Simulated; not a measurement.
Subject: the surface energy of the Au(110) slab, the mean of its two faces. Reaction: 10 Au (fcc) → cell A.

Cell A: a slab of Au (fcc, Fm-3m) cut along (110), 10 atoms, rectangular cell of 4.16 × 2.94 Å (12.2 Å²), symmetry Pmmn, 13.0 Å thick under 16 Å of vacuum, in-plane vectors held at the crystal's; planes from bottom to top: Au × 10; all atoms within 0.5 Å of the crystal's sites, so no reconstruction; spin state with PBE: run without spin, k-point mesh 11×16×1.
```xyz
10
Lattice="4.1582 0.0000 0.0000 0.0000 2.9403 0.0000 0.0000 0.0000 29.2312" Properties=species:S:1:pos:R:3 pbc="T T T"
Au     2.0791     1.4701     8.1073
Au     0.0000     0.0000     9.3784
Au     2.0791     1.4701    10.9750
Au     0.0000     0.0000    12.3933
Au     2.0791     1.4701    13.8913
Au     0.0000     0.0000    15.3398
Au     2.0791     1.4701    16.8379
Au     0.0000     0.0000    18.2561
Au     2.0791     1.4701    19.8528
Au     0.0000     0.0000    21.1239
```

Reference: Au (fcc, Fm-3m), 1 atom in the cell, a perfect crystal on lattice vectors that match the other cells', k-point mesh 11×16×31 on the run's own vectors.

Plane-wave PAW calculations with the program, its PAW set soft_1, cutoff 420 eV, 500 eV for r2SCAN. The structures are at rest with PBE, within the held lattices; other levels are single points on them. Neutral cells; Fermi-Dirac smearing of at most 0.10 eV in the solids, energies taken to zero width. The lattices are those relaxed with PBE, so at other levels the solids can be strained, which adds to the spread. A dispersion term (D3(BJ), or D4 for r2SCAN) was computed beside these levels and is taken off wherever the name lacks it. No zero-point or thermal terms. No structure search was made; lower ones may exist. Spin-orbit coupling is left out. Values are for these cell sizes.

**Question.** What value does r2SCAN give?

**Answer.** 1.11 J/m², for 10 Au (fcc) → cell A.

**Question.** How does the value move with the functional?

**Answer.** 
```json
[
 {"Level": "PBE", "value (J/m²)": "0.92", "less r2SCAN": "-0.19"}
]
```

The levels span 0.19 J/m², from PBE (0.92) to r2SCAN (1.11).
